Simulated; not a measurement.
Si (I4_1/amd), HSE06, rigid bands: Condition of this run: biaxial stress in (001) of -3.6 GPa (compression positive) (the target of the relaxation). band gap 0.72 eV, N_c = 9.61e18 cm⁻³ and N_v = 3.38e18 cm⁻³ at 300 K, conductivity masses along x (a = (0.00, 2.78, 2.67) Å; b = (2.78, 0.00, 2.67) Å; c = (2.78, 2.78, 0.00) Å) of 0.206 mₑ (electrons) and 0.302 mₑ (holes). Take k_BT = 0.02585 eV.

### Question
A film of it is 5 nm thick, with its normal along the direction named. Estimate the confinement energies in an infinite well.

### Answer
ħ²π²/(2m t²) = 0.376 eV·nm²/(m/mₑ × t²) gives 73.0 meV for electrons and 49.8 meV for holes, so the gap would widen to about 0.84 eV. Finite barriers and nonparabolic bands lower this, and with several valleys or bands the heaviest mass along the normal sets the lowest level, not this average.

### Question
What built-in voltage has an abrupt junction with N_A = 1e17 and N_D = 1e18 cm⁻³, all dopants ionised?

### Answer
V_bi = E_g/e − (k_BT/e) ln(N_c N_v/(N_A N_D)) = 0.72 − 0.02585 × 5.78 = 0.57 V. It follows the computed gap one for one.

### Question
Find the intrinsic carrier density and the intrinsic Fermi level.

### Answer
n_i = √(N_c N_v) exp(−E_g/2k_BT) = 5.70e18 × exp(−13.93) = 5.1e12 cm⁻³. The level lies (k_BT/2) ln(N_v/N_c) = -14 meV from mid-gap (positive towards the conduction band). Each 0.1 eV added to the gap lowers n_i by a factor of 6.9.

Rigid, parabolic bands with the computed gap; masses take one relaxation time for all states. Spin-orbit coupling is left out; where it splits the top of the valence band, N_v and the p-type Seebeck coefficient come out somewhat high without it. Geometry: cell and atoms relaxed with PBEsol.
